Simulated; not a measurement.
HF on the (10-10) surface of alpha quartz (every outer O closed by H; a constructed slab, bottom: O), one in a cell of 28 Å², energies for each. Energies are against HF(g), without zero-point or thermal terms; each row is named by its start.

Host crystal: alpha quartz, with a band gap (PBE, scalar-relativistic without spin-orbit coupling).

The numbers are results of PBE with D3(BJ) dispersion (plane waves to 420 eV, PAW), not measurements.

Slab: 29 atoms, 12.2 Å thick at the start with caps and adatoms under the adsorbate (thin: gaps and levels are the slab's own); k 4x4x1, smearing 0.01 eV, dipole-corrected; 13 atoms held, the rest relaxed; each run with such symmetry as its start has; no spin, no spin-orbit, no U.

A negative adsorption energy means that the adsorbate is more stable on the surface than in its reference. Starts that drift may end in the same place. Heights count from the host atoms within 0.3 Å of the top one.

| starting site | E_ads (eV) | height (Å) | nearest host atom (Å) | bonded to | change of the vacuum step (eV) | lateral drift (Å) |
|---|---|---|---|---|---|---|
| top H | -0.49 | 1.11 | H 1.91 | none within bonding distance | 1.95 | 2.4 |
| over H at depth 0.9 Å | ___ | 1.27 | H 1.66 | none within bonding distance | 1.44 | 0.7 |
| over O at depth 0.9 Å | -0.49 | 1.15 | H 1.90 | none within bonding distance | 1.97 | 0.8 |

Problem. Complete the blanks.

Solution. 
- over H at depth 0.9 Å, E_ads (eV): -0.67
